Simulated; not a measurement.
Level of theory: PBE (plane waves to 420 eV, PAW).

Electrostatic potential energy of an electron, averaged over planes parallel to the surface, in eV from the Fermi level, for Ni on the 1x1 (111) surface of fcc Ni, ferromagnetic, one in a 2x2 cell, started at the site 'hollow Ni-Ni-Ni over Ni at depth 4.0 Å':

```tsv
z (Å)	V (eV)
5.38	5.07
5.67	5.07
5.95	5.06
6.23	5.06
6.52	5.06
6.80	5.04
7.08	5.02
7.37	4.97
7.65	4.86
7.93	4.63
8.22	4.16
8.50	3.16
8.78	1.04
9.07	-5.02
9.35	-14.26
9.63	-20.24
9.92	-19.00
10.20	-11.39
10.48	-3.01
10.77	-0.51
11.05	-4.84
11.33	-13.79
11.62	-20.14
11.90	-19.53
12.18	-12.33
12.47	-3.63
12.75	-0.34
13.03	-3.56
13.32	-12.22
13.60	-19.46
13.88	-20.14
14.17	-13.83
14.45	-4.86
14.73	-0.40
15.02	-2.49
15.30	-10.60
15.58	-18.54
15.87	-20.47
16.15	-15.11
16.43	-6.05
16.72	-0.18
17.00	0.07
17.28	-1.26
17.57	-1.88
17.85	-1.03
18.13	0.96
18.42	2.65
18.70	3.25
18.98	3.50
19.27	3.63
19.55	3.70
19.83	3.73
20.12	3.74
20.40	3.75
20.68	3.76
20.97	3.76
21.25	3.76
21.53	3.76
21.82	3.76
```

Slab: 17 atoms, 6.0 Å thick at the start under the adsorbate (thin: gaps and levels are the slab's own); k 7x7x1, smearing 0.1 eV, dipole-corrected; 8 atoms held, the rest relaxed; symmetry of the start imposed; spin-polarised, no spin-orbit, no U, no dispersion correction. At the end it is bonded to 3 Ni. In PBE it is, or lies within 0.03 eV of, the lowest of the starts that converged.

Task: The surface cell has an area of 21.45 Å². What dipole along the normal does the step between the two vacuum levels imply?

Result: the top vacuum level lies 1.30 eV below the bottom one; p = −ε₀ A ΔV (ε₀ = 0.005526 e/(V·Å)) gives 0.15 e·Å a cell.
